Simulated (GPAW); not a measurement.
Band structure of Cs (Fm-3m, 1 atom in the cell).

```
Cs
1.0
    0.00000     3.94834     3.94834
    3.94834     0.00000     3.94834
    3.94834     3.94834     0.00000
Cs
1
Direct
  0.00000   0.00000   0.00000
```

Method of the run: PBE, GPAW PAW datasets PBE (gpaw-data 1.0.1) (plane waves; GPAW 25.7.0).

Settings: mode = pw; ecut = 600 eV; xc = PBE; kpts = 10 10 10; mesh shift (steps) = 0 0 0; occupations.name = methfessel-paxton; occupations.width = 0.272 eV; occupations.order = 0; nbands = -5; symmetry.symmorphic = false; symmetry.tolerance = 0.0005; maxiter = 120; bandpath_npoints = 40.

The starting cell comes from a database of computed structures (which also holds hypothetical and non-ambient phases and stackings), without a prior relaxation at this level.

Levels in eV from the Fermi level, bands 1 to 8:
| point | 1 | 2 | 3 | 4 | 5 | 6 | 7 | 8 |
|---|---|---|---|---|---|---|---|---|
| Γ | -23.86 | -10.65 | -10.65 | -10.65 | -1.60 | 2.42 | 2.42 | 2.42 |
| X | -23.86 | -10.75 | -10.68 | -10.68 | 0.32 | 1.09 | 1.34 | 3.82 |
| W | -23.86 | -10.72 | -10.72 | -10.69 | 0.79 | 1.18 | 1.18 | 1.98 |
| K | -23.86 | -10.73 | -10.71 | -10.68 | 0.67 | 0.93 | 1.27 | 2.93 |
| L | -23.86 | -10.75 | -10.66 | -10.66 | 0.00 | 0.71 | 2.28 | 2.28 |
| U | -23.86 | -10.73 | -10.71 | -10.68 | 0.67 | 0.93 | 1.27 | 2.93 |

Bands cross the Fermi level along this path, so the cell is metallic at this level.
